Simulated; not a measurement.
**InS (1×1) on GaSe (1×1), started at antiparallel, no shift (facing atoms over hollows or bridges; InS a predicted or substrate-bound sheet, here free; layers strained to one cell)**

Values marked by level come from PBE+D3(BJ) (plane waves to 420 eV, PAW); PBE+D3(BJ) with spin-orbit coupling (plane waves to 420 eV, PAW); HSE06 (plane waves to 420 eV, PAW). Geometries and values that name no level are of the first. Values not marked SOC have no spin–orbit coupling; PBE gaps are too small against experiment. Its k-point mesh 9×9×1, Fermi–Dirac width 0.01 eV. HSE06 ran on meshes of its own (9×9×1); its edges and gaps are taken over the mesh and over extra points off it, mostly where PBE has its edges. A dipole correction is on.

```
Quantity                                                                                                                                     Value
---------------------------------------------------------------------------------------------------  ---------------------------------------------
gap between facing atomic planes                                                                                                            3.07 Å
step of the vacuum level across the stack (top less bottom)                                                                               +0.08 eV
in-plane strain of InS against the same sheet relaxed alone                                                                                 -2.6 %
interaction energy of the frozen layers                                                                                               -18.7 meV/Å²
interaction energy without the D3 term at this geometry                                                                                +3.5 meV/Å²
PBE gap over the mesh and listed points off it                                                       1.44 eV, indirect (lowest direct gap 1.52 eV)
valence and conduction edges under the vacuum level of the lower face                                                             5.68 and 4.24 eV
HSE06 gap at the same geometry                                                                                                             2.25 eV
PBE+SOC gap at the same geometry                                                                                                           1.42 eV
valence and conduction offsets, upper less lower, from the shift of the potential inside the sheets                             -0.68 and -0.44 eV
pair of offsets from the separate layers' vacuum levels                                                                         -0.75 and -0.51 eV
alignment                                                                                                                      type II (staggered)
```

```
CELL_PARAMETERS angstrom
      3.77091     0.00000     0.00000
     -1.88546     3.26571     0.00000
      0.00000     0.00000    31.10000
ATOMIC_POSITIONS crystal
  Se 0.66667 0.33333 0.28908
  Ga 0.33333 0.66667 0.32704
  Ga 0.33333 0.66667 0.40565
  Se 0.66667 0.33333 0.44350
  S  0.33333 0.66667 0.54212
  In 0.66667 0.33333 0.58233
  In 0.66667 0.33333 0.67211
  S  0.33333 0.66667 0.71243
```
